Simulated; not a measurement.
We look at the surface energy of the Mo(110) slab, the mean of its two faces. Reaction: 27 Mo (bcc) → cell A.

A: a slab of Mo (bcc, Im-3m) cut along (110), 27 atoms, rhombic cell of 2.74 Å (7.1 Å²), symmetry Cmmm, 57.9 Å thick under 16 Å of vacuum, in-plane vectors held at the crystal's; planes from bottom to top: Mo × 27; all atoms within 0.5 Å of the crystal's sites, so no reconstruction; spin state with PBE: run without spin.

Setting: static, neutral cells (PAW) whose structures rest at the PBE level. The program runs with its default PAW set. Other levels take these structures. The lattices are those relaxed with PBE, so at other levels the solids can be strained, which can shift their surface energies either way. Larger cells are relaxed from a start prepared with the learned potential CHGNet till forces fall under 0.03 eV/Å, which some starts already meet. A dispersion term was computed beside PBE (D3(BJ)) and r2SCAN (D4) and is taken off here; RPBE was run without one.

Measured surface energy, not of this face alone: 2.90 J/m² (average face, approximate extrapolation to 0 K; as tabulated in arXiv:mtrl-th/9602003). It is no value for one ideal face, so it sets the scale and ranks no level.

What do the levels (PBE, RPBE, r2SCAN) give beside the measured value?


```csv
Functional,computed (J/m²),computed less measured
PBE,2.82,-0.08
RPBE,2.64,-0.26
r2SCAN,3.02,0.12
```

The levels span 0.38 J/m², from RPBE (2.64) to r2SCAN (3.02).
